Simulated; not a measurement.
Input of the mobility step, LDA, finite-displacement electron-phonon coupling, linearised Boltzmann equation, C (Fd-3m).

Input:
```
crystal:
  lattice:
    - [0.0, 1.765867315, 1.765867315]
    - [1.765867315, 0.0, 1.765867315]
    - [1.765867315, 1.765867315, 0.0]
  atoms:
    - { symbol: C, position: [0.0, 0.0, 0.0] }
    - { symbol: C, position: [0.25, 0.25, 0.25] }
kpoints:
  mp_grid: { grid: [8, 8, 8] }
hamiltonian:
  xc: lda
  pseudopotentials: { kind: paw }
scf:
  occupations: { method: fixed }
phonons:
  supercell: [4, 4, 4]
  carrier_mobility: { temperatures: [150, 200, 250, 300, 350, 400, 500, 600] }
```

An excerpt of its output:

```
--- Carrier mobility (electrons): potentials and phonons of a 4×4×4 supercell ---
  scattering by the run's harmonic phonons alone; scattering by impurities, by other carriers and their screening is left out, and so is spin–orbit coupling
  band edge at 17.7738 eV
  valley at (0.0000 0.3667 0.3667), 6 points alike, 0.00 meV above the edge
  a displaced site's charge and quadrupole, each over the dielectric constant: up to 0.000 e and 0.208 e·Å; the charges' sum missed by 0.132 e
  the run chose the mesh 120×120×120 (1.4 steps from a valley's bottom to the thermal energy of 150 K, as the couplings on a denser one leave too little of the memory); type phonons.carrier_mobility.mesh for another
  mobility, cm²/(V·s), of a tensor a third of its trace; what the velocities' spread within the cells of the mesh adds; mean energy transported, in kT; Lorenz number, in (k/e)²:
           mesh  steps/k_T     T (K)         cm⁻³     solution         MRTA        SERTA  in cells    energy    Lorenz
    120×120×120       1.51    150.00          few     5.3707e3     5.2609e3     5.1480e3    8.13 %     1.920     1.890
    120×120×120       1.74    200.00          few     3.3123e3     3.2920e3     3.2202e3    6.22 %     1.935     1.847
    120×120×120       1.94    250.00          few     2.2508e3     2.2414e3     2.1942e3    4.98 %     1.925     1.728
    120×120×120       2.13    300.00          few     1.5922e3     1.5861e3     1.5551e3    4.13 %     1.902     1.576
    120×120×120       2.30    350.00          few     1.1522e3     1.1478e3     1.1275e3    3.52 %     1.869     1.424
    120×120×120       2.46    400.00          few     8.5024e2     8.4691e2     8.3367e2    3.07 %     1.832     1.295
    120×120×120       2.75    500.00          few     4.9170e2     4.8977e2     4.8398e2    2.48 %     1.755     1.133
    120×120×120       3.01    600.00          few     3.0801e2     3.0687e2     3.0414e2    2.12 %     1.692     1.079
       60×60×60       0.75    150.00          few     5.7510e3     5.6580e3     5.6467e3   31.34 %     1.845     1.868
       60×60×60       0.87    200.00          few     3.4669e3     3.4454e3     3.4331e3   24.51 %     1.880     1.845
       60×60×60       0.97    250.00          few     2.3190e3     2.3084e3     2.2978e3   19.83 %     1.887     1.735
       60×60×60       1.06    300.00          few     1.6231e3     1.6163e3     1.6082e3   16.48 %     1.877     1.583
       60×60×60       1.15    350.00          few     1.1666e3     1.1618e3     1.1559e3   14.05 %     1.854     1.428
       60×60×60       1.23    400.00          few     8.5700e2     8.5346e2     8.4941e2   12.26 %     1.822     1.298
       60×60×60       1.37    500.00          few     4.9332e2     4.9132e2     4.8952e2    9.89 %     1.751     1.134
       60×60×60       1.51    600.00          few     3.0837e2     3.0721e2     3.0643e2    8.41 %     1.690     1.079
  SERTA leaves out what is scattered into a state
  not converged in the mesh: from the mesh of half the divisions the mobility moves by up to 7.08 %; 8.1 % of it stand in the velocities' spread within the cells; MRTA moves by up to 7.55 %
  the changes of the potential over all sites missed a rigid shift's by 0.00 % (the site terms' by 0.43 %)
  the long waves of the potentials, up to 0.770 1/Å, are read off 3 elongated supercells
  the phonons are corrected at the wavevectors of the elongated supercells: the repeat alone misses a frequency there by up to 2.74 %, and what leaves one of them out by up to 1.61 %
```

Scattering by harmonic phonons alone: no impurities, screening or carrier-carrier scattering, bands fixed at 0 K. From a coarser fine mesh the values given move by up to 7 %. The mesh was bound by memory.
